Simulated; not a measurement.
A 219-atom cell of Si vacancy + Si interstitial + Si interstitial + Si interstitial + Si interstitial in silicon, charge 0, off equilibrium (a step of a relaxation). The numbers are results of PBE, PAW (plane waves to 420 eV), not measurements. Γ-point k-points, no spin polarisation. The relaxation began from host sites, with small random moves. Other starts of this defect can end lower.

```
219
Lattice="16.410 0.000 0.000 0.000 16.410 0.000 0.000 0.000 16.410" Properties=species:S:1:pos:R:3 pbc="T T T"
Si     0.004     0.007     0.006
Si     0.002     2.734     2.735
Si     1.373     1.371     1.371
Si     1.371     4.100     4.098
Si     2.734     0.002     2.735
Si     2.736     2.736     0.001
Si     4.098     1.373     4.099
Si     4.099     4.101     1.369
Si    -0.001    -0.002     5.471
Si     0.000     2.727     8.205
Si     1.366     1.364     6.836
Si     1.378     4.091     9.567
Si     2.726    -0.001     8.209
Si     2.733     2.732     5.472
Si     4.095     1.373     9.565
Si     4.101     4.099     6.834
Si     0.019     0.019    10.942
Si     0.004     2.740    13.678
Si     1.380     1.378    12.313
Si     1.367     4.102    15.043
Si     2.739     0.003    13.677
Si     2.740     2.733    10.939
Si     4.104     1.369    15.044
Si     4.092     4.093    12.312
Si     0.000     5.472    -0.002
Si     0.002     8.202     2.728
Si     1.369     6.834     1.363
Si     1.379     9.563     4.093
Si     2.734     5.471     2.735
Si     2.728     8.206    -0.001
Si     4.103     6.836     4.103
Si     4.091     9.566     1.381
Si     0.007     5.464     5.465
Si     0.020     8.191     8.190
Si     1.383     6.825     6.829
Si     1.365     9.568     9.565
Si     2.740     5.466     8.207
Si     2.740     8.203     5.472
Si     4.104     6.843     9.573
Si     4.104     9.574     6.840
Si     0.023     5.448    10.939
Si    -0.005     8.206    13.676
Si     1.367     6.836    12.304
Si     1.365     9.575    15.040
Si     2.728     5.470    13.674
Si     2.735     8.206    10.941
Si     4.094     6.830    15.052
Si     4.099     9.569    12.311
Si     0.017    10.940     0.022
Si     0.003    13.674     2.744
Si     1.375    12.311     1.380
Si     1.368    15.044     4.105
Si     2.736    10.939     2.738
Si     2.736    13.676     0.004
Si     4.090    12.317     4.096
Si     4.098    15.046     1.364
Si     0.024    10.938     5.443
Si    -0.006    13.667     8.203
Si     1.369    12.301     6.837
Si     1.365    15.039     9.577
Si     2.738    10.942     8.207
Si     2.728    13.677     5.469
Si     4.107    12.312     9.569
Si     4.090    15.053     6.832
Si     0.005    10.938    10.933
Si     0.019    13.688    13.691
Si     1.365    12.309    12.309
Si     1.376    15.057    15.052
Si     2.732    10.938    13.674
Si     2.733    13.674    10.940
Si     4.098    12.305    15.045
Si     4.103    15.043    12.309
Si     5.468    -0.002    -0.006
Si     5.468     2.735     2.736
Si     6.831     1.365     1.368
Si     6.833     4.102     4.102
Si     8.200     0.005     2.729
Si     8.203     2.728     0.004
Si     9.563     1.377     4.096
Si     9.565     4.095     1.379
Si     5.461     0.007     5.465
Si     5.467     2.739     8.203
Si     6.825     1.383     6.824
Si     6.837     4.105     9.575
Si     8.187     0.025     8.191
Si     8.202     2.742     5.470
Si     9.569     1.366     9.572
Si     9.572     4.105     6.840
Si     5.452     0.017    10.943
Si     5.467     2.729    13.674
Si     6.835     1.367    12.304
Si     6.829     4.088    15.052
Si     8.204    -0.006    13.670
Si     8.209     2.735    10.941
Si     9.568     1.365    15.043
Si     9.570     4.101    12.310
Si     5.462     5.463     0.004
Si     5.465     8.204     2.739
Si     6.824     6.823     1.380
Si     6.833     9.574     4.103
Si     8.200     5.465     2.741
Si     8.190     8.189     0.026
Si     9.570     6.835     4.105
Si     9.568     9.565     1.371
Si     5.466     5.470     5.469
Si     5.479     8.210     8.209
Si     6.836     6.839     6.838
Si     6.846     9.591     9.579
Si     8.200     5.476     8.208
Si     8.201     8.206     5.469
Si     9.588     6.840     9.572
Si     9.580     9.575     6.835
Si     5.448     5.450    10.938
Si     5.454     8.195    13.685
Si     6.790     6.788    12.336
Si     6.788     9.544    15.094
Si     8.189     5.444    13.687
Si     8.174     8.156    10.966
Si     9.542     6.790    15.091
Si     9.503     9.483    12.401
Si     5.441    10.943     0.022
Si     5.463    13.679     2.728
Si     6.832    12.305     1.369
Si     6.822    15.053     4.087
Si     8.204    10.937     2.739
Si     8.196    13.674     0.005
Si     9.565    12.309     4.107
Si     9.572    15.040     1.369
Si     5.449    10.939     5.454
Si     5.450    13.688     8.193
Si     6.789    12.341     6.788
Si     6.798    15.082     9.547
Si     8.169    10.974     8.162
Si     8.187    13.691     5.444
Si     9.529    12.370     9.472
Si     9.534    15.093     6.789
Si     5.464    10.941    10.947
Si     5.471    13.671    13.671
Si     6.837    12.307    12.300
Si     6.834    15.040    15.037
Si     8.146    10.935    13.745
Si     8.160    13.727    10.908
Si     9.568    12.298    15.047
Si     9.573    15.036    12.301
Si    10.935     0.023     0.023
Si    10.934     2.733     2.737
Si    12.310     1.376     1.380
Si    12.313     4.085     4.089
Si    13.677     0.004     2.741
Si    13.674     2.739     0.005
Si    15.046     1.369     4.104
Si    15.048     4.103     1.369
Si    10.944     0.020     5.451
Si    10.938     2.732     8.209
Si    12.307     1.363     6.840
Si    12.316     4.096     9.567
Si    13.671    -0.011     8.209
Si    13.676     2.727     5.469
Si    15.043     1.362     9.575
Si    15.055     4.089     6.827
Si    10.940     0.009    10.950
Si    10.939     2.735    13.677
Si    12.312     1.371    12.313
Si    12.309     4.102    15.043
Si    13.684     0.022    13.691
Si    13.681     2.732    10.941
Si    15.048     1.383    15.057
Si    15.050     4.100    12.306
Si    10.947     5.450     0.021
Si    10.940     8.201     2.734
Si    12.310     6.839     1.365
Si    12.311     9.568     4.094
Si    13.677     5.463     2.730
Si    13.678     8.208    -0.004
Si    15.052     6.824     4.093
Si    15.045     9.570     1.371
Si    10.937     5.440     5.444
Si    10.962     8.124     8.129
Si    12.345     6.778     6.780
Si    12.386     9.485     9.469
Si    13.692     5.445     8.193
Si    13.684     8.193     5.447
Si    15.091     6.788     9.545
Si    15.096     9.538     6.785
Si    10.947     5.459    10.935
Si    10.918     8.132    13.745
Si    12.306     6.835    12.302
Si    12.297     9.578    15.045
Si    13.677     5.465    13.671
Si    13.723     8.152    10.931
Si    15.042     6.835    15.041
Si    15.039     9.574    12.294
Si    10.934    10.940     0.013
Si    10.936    13.675     2.738
Si    12.307    12.313     1.369
Si    12.306    15.046     4.101
Si    13.674    10.940     2.734
Si    13.688    13.693     0.028
Si    15.045    12.306     4.104
Si    15.057    15.054     1.381
Si    10.945    10.936     5.462
Si    10.910    13.722     8.146
Si    12.309    12.307     6.828
Si    12.303    15.036     9.594
Si    13.741    10.925     8.145
Si    13.674    13.679     5.469
Si    15.034    12.291     9.566
Si    15.042    15.040     6.836
Si    10.945    13.737    13.759
Si    12.337    12.365    12.410
Si    12.335    15.093    15.094
Si    13.718    10.969    13.714
Si    13.716    13.728    10.969
Si    15.085    12.345    15.096
Si    15.088    15.091    12.346
Si    10.094    11.729    11.809
Si    11.862    10.139    11.840
Si    11.827    11.855    10.130
Si    10.078    10.057    10.113
```

Q: Which atoms (counted from 1) feel the largest forces, and how much energy is released by the end of this relaxation?

A: 
```
atom      Fx     Fy     Fz  size (eV/Å)
-----  -----  -----  -----  -----------
Si210   0.99   1.53   0.89         2.03
Si216  -1.13   1.40   0.83         1.99
Si217   0.53  -1.58   0.36         1.70
Si120  -0.59  -0.76   0.91         1.33
Si218   0.65   0.29  -1.08         1.30
Si219  -0.29  -0.68  -0.90         1.17
```
Relaxation lowers the energy by 0.57 eV.
